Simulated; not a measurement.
Levels about the gap of amorphous Ga28O42 (70 atoms in a cell of 918 Å³, 4.75 g/cm³; zone centre alone, so wide bands show as single levels with stretches between that a denser mesh fills), at the geometry that PBE relaxed, where it gives 0.1 GPa on a denser mesh. The participation number counts the atoms over which a state spreads; weights are charges in smoothed Voronoi cells. The levels come from a single point, so bond lengths are those of that geometry. Method of the levels: PBE, scalar-relativistic without spin-orbit coupling. Sampling: the zone centre alone; Fermi-Dirac width 0.02 eV; no spin polarisation. At PBE the levels at the filled edge of the gap are localised (band-tail or defect states), and the nearest spread-out levels lie 1.9 eV apart at the zone centre.

It comes from a melt-quench run on a machine-learned potential (CHGNet), relaxed afterwards by DFT. O atoms were pushed apart under 1.9 Å during the dynamics, to hinder bonds among them. The hot cell started wider than the set density and was brought back towards it in steps. It is the lowest in DFT energy of 2 quenches. It is a model cell: composition and starting density were chosen by hand, and all elements were melted together. No dispersion term was used. Its density started from a set value of 4.56 and ended at 4.75 g/cm³. Cooling (nominally 53 K/ps over its main leg) ran many orders faster than in experiment, which tends to leave more defects and strain. A cell of this size samples the disorder only roughly. Volume and shape were free in the relaxation.

```json
[
 {"E - E(highest filled), eV": "-0.46", "filling": "filled", "participation number": "11.1", "largest on": "O, 2 neighbours", "weight O": "0.94", "weight Ga": "0.06"},
 {"E - E(highest filled), eV": "-0.42", "filling": "filled", "participation number": "16.5", "largest on": "O, 3 neighbours", "weight O": "0.95", "weight Ga": "0.05"},
 {"E - E(highest filled), eV": "-0.32", "filling": "filled", "participation number": "9.8", "largest on": "O, 2 neighbours", "weight O": "0.94", "weight Ga": "0.06"},
 {"E - E(highest filled), eV": "-0.30", "filling": "filled", "participation number": "9.5", "largest on": "O, 3 neighbours", "weight O": "0.95", "weight Ga": "0.05"},
 {"E - E(highest filled), eV": "-0.26", "filling": "filled", "participation number": "7.3", "largest on": "O, 2 neighbours", "weight O": "0.95", "weight Ga": "0.05"},
 {"E - E(highest filled), eV": "-0.16", "filling": "filled", "participation number": "2.4", "largest on": "O, 2 neighbours", "weight O": "0.94", "weight Ga": "0.06"},
 {"E - E(highest filled), eV": "0.00", "filling": "filled", "participation number": "3.5", "largest on": "O, 2 neighbours", "weight O": "0.95", "weight Ga": "0.05"},
 {"E - E(highest filled), eV": "1.53", "filling": "empty", "participation number": "65.9", "largest on": "Ga, 4 neighbours", "weight O": "0.53", "weight Ga": "0.47"},
 {"E - E(highest filled), eV": "3.83", "filling": "empty", "participation number": "43.3", "largest on": "Ga, 4 neighbours", "weight O": "0.57", "weight Ga": "0.43"},
 {"E - E(highest filled), eV": "3.99", "filling": "empty", "participation number": "41.4", "largest on": "Ga, 5 neighbours", "weight O": "0.56", "weight Ga": "0.44"},
 {"E - E(highest filled), eV": "4.18", "filling": "empty", "participation number": "50.1", "largest on": "Ga, 4 neighbours", "weight O": "0.57", "weight Ga": "0.43"},
 {"E - E(highest filled), eV": "4.20", "filling": "empty", "participation number": "43.2", "largest on": "Ga, 4 neighbours", "weight O": "0.57", "weight Ga": "0.43"},
 {"E - E(highest filled), eV": "4.36", "filling": "empty", "participation number": "43.3", "largest on": "Ga, 5 neighbours", "weight O": "0.56", "weight Ga": "0.44"},
 {"E - E(highest filled), eV": "4.47", "filling": "empty", "participation number": "50.2", "largest on": "Ga, 5 neighbours", "weight O": "0.58", "weight Ga": "0.42"}
]
```

Most localised among these is the filled level at -0.16 eV, on a O atom, which has 2 neighbours (Ga 1.80 Å, Ga 1.82 Å).
